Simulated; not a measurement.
BN, response to strain

The parent structure is BN in the zinc blende structure (space group F-43m, No. 216; a = 3.610 Å). Axes: x, y, z lie along the cube axes.

Strains are applied to the cell and any free atomic positions relax; under biaxial strain the out-of-plane vector relaxes too.

Level of theory: r2SCAN (PAW, scalar-relativistic without spin-orbit coupling).

Candidates:
(a) biaxial strain −2.50 %, plane normal [111], relaxed out of plane
(b) biaxial strain −0.42 %, plane normal [111], relaxed out of plane
(c) biaxial strain −1.25 %, plane normal [111], relaxed out of plane

### Question
Order them by out-of-plane strain, lowest first.

### Answer
(b) biaxial strain −0.42 %, plane normal [111], relaxed out of plane (+0.07 %), (c) biaxial strain −1.25 %, plane normal [111], relaxed out of plane (+0.20 %), (a) biaxial strain −2.50 %, plane normal [111], relaxed out of plane (+0.40 %)

No phonon test of stability was made.
